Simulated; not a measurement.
Lattice thermal conductivity (direction average) of zinc blende InP from the phonon Boltzmann equation with three-phonon and isotope scattering, DFT at the PBEsol level; third-order constants from a 54-atom supercell out to 5.4 Å, harmonic mesh 6×6×6, k mesh 6×6×6, scattering mesh 15×15×15. Dynamical quadrupoles are not included in the interpolation of the phonons between the solved wave vectors. Unless called populations, κ holds the coherence term between modes besides the Boltzmann populations.

```
T (K)  κ (W/m/K)
-----  ---------
200          138
250          109
300         90.8
400         67.9
500         54.3
600         45.3
800         34.0
1000           ?
```

**Question.** Fit a power law y = A x^b to κ (y) against T (x) over the rows shown, predict the withheld row, and say how far to trust it.

**Answer.** With u = ln x and v = ln y, the means are 5.973 and 4.240, Σ(u−ū)(v−v̄) = -1.488 and Σ(u−ū)² = 1.476, so the slope is -1.01 and the intercept 10.26. The largest residual of the fit is 0.99. At x = 1000 it predicts 27.1; the computed value is 27.2, so the extrapolation misses by -0.1 (-0.6 %). The form of the fit is imposed, not derived, and one withheld row is a single test of it.

Four-phonon, boundary and defect scattering are left out; adding them would lower the computed value.

Whether this phase is the stable one at each condition was not tested.

The PAW data sets were generated under PBE and serve the other functionals too.
